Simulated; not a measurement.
Cell and atoms of amorphous alumina (Al40O60):

```
Al2O3
1.0
   10.16739     0.00925    -0.17027
    0.00925    10.41169     0.00182
   -0.17027     0.00182    10.24671
Al O
40 60
Direct
  0.52299   0.09606   0.57096
  0.71298   0.73349   0.38163
  0.68711   0.97668   0.81911
  0.92186   0.67379   0.63278
  0.05911   0.89368   0.20585
  0.11850   0.45109   0.48719
  0.49237   0.88083   0.38284
  0.03260   0.29493   0.85707
  0.58965   0.13341   0.25647
  0.76628   0.92330   0.11911
  0.36823   0.40521   0.72025
  0.82299   0.24137   0.08985
  0.61846   0.30636   0.77772
  0.06579   0.78763   0.82552
  0.91892   0.23662   0.39171
  0.28524   0.07969   0.18348
  0.82258   0.43518   0.58431
  0.47582   0.68154   0.14326
  0.50814   0.81722   0.65556
  0.39038   0.27004   0.38852
  0.47123   0.96216   0.01254
  0.76090   0.59636   0.10738
  0.28020   0.97684   0.76394
  0.06305   0.54456   0.97874
  0.12649   0.32996   0.20550
  0.97917   0.59787   0.25460
  0.98069   0.03220   0.92781
  0.83393   0.14446   0.66911
  0.33686   0.46514   0.14014
  0.21278   0.99944   0.44788
  0.32569   0.68269   0.91011
  0.26186   0.66613   0.64880
  0.33684   0.23137   0.94754
  0.24323   0.69950   0.34963
  0.74002   0.69720   0.87331
  0.58336   0.57095   0.58763
  0.88957   0.93532   0.43194
  0.14858   0.22415   0.63611
  0.67139   0.43493   0.31046
  0.60091   0.41358   0.03127
  0.60322   0.81740   0.50584
  0.53914   0.44178   0.68416
  0.31556   0.85533   0.41173
  0.86243   0.78372   0.50742
  0.63551   0.81445   0.78126
  0.43517   0.97134   0.64731
  0.29871   0.55420   0.77892
  0.21942   0.20515   0.09144
  0.59288   0.54497   0.16931
  0.34452   0.62169   0.24220
  0.20092   0.25589   0.82701
  0.55373   0.04292   0.40410
  0.74565   0.76214   0.04314
  0.11223   0.95197   0.84958
  0.45967   0.05534   0.15955
  0.20173   0.05606   0.61377
  0.97529   0.51561   0.57084
  0.23842   0.37300   0.60179
  0.99516   0.45375   0.85483
  0.94996   0.19564   0.97277
  0.21130   0.93562   0.15683
  0.14847   0.69112   0.94484
  0.16690   0.44734   0.08000
  0.85595   0.09494   0.49528
  0.42800   0.80042   0.01648
  0.81076   0.62208   0.28477
  0.75341   0.58529   0.64983
  0.28999   0.36858   0.28910
  0.93783   0.58089   0.08673
  0.08375   0.73341   0.27053
  0.79699   0.88373   0.29117
  0.62372   0.55955   0.42461
  0.64259   0.98258   0.98292
  0.55183   0.29129   0.31157
  0.65089   0.09957   0.69647
  0.74975   0.38536   0.15467
  0.79862   0.35946   0.42421
  0.85344   0.01473   0.80169
  0.06611   0.27182   0.47891
  0.05259   0.96581   0.37308
  0.43949   0.33837   0.06150
  0.68896   0.54830   0.94128
  0.99324   0.20502   0.71222
  0.44376   0.23906   0.54762
  0.68467   0.28416   0.94198
  0.73931   0.10999   0.17676
  0.44641   0.28079   0.81731
  0.09427   0.73482   0.66478
  0.06120   0.46500   0.31761
  0.94152   0.94411   0.07570
  0.21576   0.60394   0.48803
  0.96905   0.24110   0.22485
  0.40215   0.57098   0.01627
  0.56124   0.78834   0.25949
  0.31884   0.80278   0.77031
  0.76601   0.30739   0.68136
  0.28977   0.12123   0.35402
  0.89856   0.73138   0.80752
  0.36536   0.05231   0.90514
  0.44239   0.66884   0.60866
```

Methods: PBE, scalar-relativistic without spin-orbit coupling; r2SCAN, scalar-relativistic without spin-orbit coupling; HSE06, scalar-relativistic without spin-orbit coupling. Neutral PBE cell, which sets geometry, pressure and energy: sampling: a 2×2×2 Γ-centred mesh; Fermi-Dirac width 0.02 eV; no spin polarisation. Exact exchange is cut at the faces of this 10 Å cell, which leaves hybrid gaps a finite-size error.

The cell was made by melting and quenching with the CHGNet potential and then relaxed with DFT. O atoms were pushed apart under 1.9 Å during the dynamics, to hinder bonds among them. The hot cell started wider than the set density and was brought back towards it in steps. It is the lowest in DFT energy of 2 quenches. It is a model cell: composition and starting density were chosen by hand, and all elements were melted together. No dispersion term was used. Its density started from a set value of 3.05 and ended at 3.12 g/cm³. The quench (nominally 100 K/ps over its main leg) was far faster than any real one, so the model tends to hold more defects than a real film. Values belong to this one cell and scatter from quench to quench. Volume and shape were free in the relaxation.

Problem. Give the pressure, the energy against reference phases and the spacing of the highest filled and lowest empty levels.

Solution. 
Pressure on a 2×2×2 Γ-centred mesh: 0.03 GPa
Largest force and stress component on that mesh (the relaxation ran on the zone centre alone): 0.03 eV/Å and 0.1 GPa
Energy relative to corundum (lowest mix at this level among the phases computed, not always the ambient ones): 0.161 eV/atom
Level gap on a 2×2×2 Γ-centred mesh (PBE): 3.23 eV
Level gap at the zone centre (PBE): 3.23 eV
Level gap at the zone centre (r2SCAN): 3.88 eV
Level gap at the zone centre (HSE06): 4.93 eV
Distance between the nearest levels spread over more than a fifth of the atoms or a third of the atoms of their main element (six at least) (PBE, zone centre): 3.80 eV

Problem. At PBE and the zone centre, how localised are the states just below and above the Fermi level (participation number: the atoms over which a state spreads)?

Solution. The highest filled state is spread over 4.8 atoms' worth, largest on O81, with weights by element (charge in smoothed Voronoi cells) O 0.95, Al 0.05. The lowest empty state is spread over 84.5 atoms' worth, largest on O64, with weights by element (charge in smoothed Voronoi cells) O 0.59, Al 0.41.

At PBE the levels at the filled edge of the gap are localised (band-tail or defect states), and the nearest spread-out levels lie 3.8 eV apart at the zone centre.

Bonds are counted up to Al-Al 2.66 Å, Al-O 2.20 Å, O-O 1.58 Å. Two cations that share two anions don't count as bonded, nor two that share one unless they lie closer than Al-Al 2.59 Å.
